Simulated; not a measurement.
## Pressure series in AlN

Start from AlN in the rock salt structure (space group Fm-3m, No. 225; a = 4.0452 Å; a cell from a computed database, its experimental status unchecked).

Cell and atoms are relaxed at each pressure.

The values are results of an electronic-structure code, PBEsol, PAW, cutoff 420 eV, without spin-orbit coupling, not measurements.

| case | volume per atom | electron mass | band gap |
|---|---|---|---|
| base | 8.27 Å³ | 0.58 mₑ along k, 0.33 mₑ across (at X) | 4.55 eV |
| pressure −2 GPa | 8.34 Å³ | not resolved along k, 0.33 mₑ across (at X) | 4.47 eV |
| pressure −1 GPa | 8.31 Å³ | 0.58 mₑ along k, 0.33 mₑ across (at X) | 4.51 eV |
| pressure 0.3 GPa | 8.27 Å³ | 0.58 mₑ along k, 0.33 mₑ across (at X) | 4.56 eV |
| pressure 0.7 GPa | 8.25 Å³ | 0.58 mₑ along k, 0.34 mₑ across (at X) | 4.57 eV |
| pressure 1.5 GPa | 8.23 Å³ | 0.58 mₑ along k, 0.34 mₑ across (at X) | 4.60 eV |
| pressure 3 GPa | 8.18 Å³ | 0.58 mₑ along k, 0.34 mₑ across (at X) | 4.65 eV |
| pressure 5 GPa | 8.12 Å³ | 0.59 mₑ along k, 0.34 mₑ across (at X) | 4.72 eV |
| pressure 7.5 GPa | 8.05 Å³ | 0.59 mₑ along k, 0.34 mₑ across (at X) | 4.81 eV |
| pressure 10 GPa | 7.99 Å³ | 0.59 mₑ along k, 0.34 mₑ across (at X) | 4.89 eV |

Load acts through the strain it causes; cell and atoms are relaxed under it. Masses are band curvatures over ±0.01 Å⁻¹ around the edge. Along k means along the line from Γ to the band edge. Whether these cells are dynamically stable was not tested. Competing high-pressure phases were not computed. This is not the structure that AlN has at room temperature and ambient pressure.
